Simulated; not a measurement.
For Zr2Si (I4/mcm, No. 140; start mp-1278), PBEsol (plane waves, PAW) gives:

- lattice constant a: 6.552 Å
- c axis length: 5.269 Å

Q: What does PBE-D4 (plane waves, PAW) give for the same quantities?

A: 
- lattice constant a: 6.583 Å (goes up by 0.5 %)
- lattice parameter c: 5.285 Å (increases by 0.3 %)

Changes are worked out from the printed values.

Unless a cell is named, each level is at its own relaxed cell (PBEsol 18.85, PBE-D4 19.09 Å³/atom).

Caveats: the relaxation could not lower the start's symmetry, so the cell can be a saddle point above a distorted one (PBEsol, PBE-D4). The program's density-functional and Hartree–Fock values are scalar-relativistic unless marked +SOC, with PAW data made under PBE.

A start named mp-… is a Materials Project structure, which can be a computed phase never made.
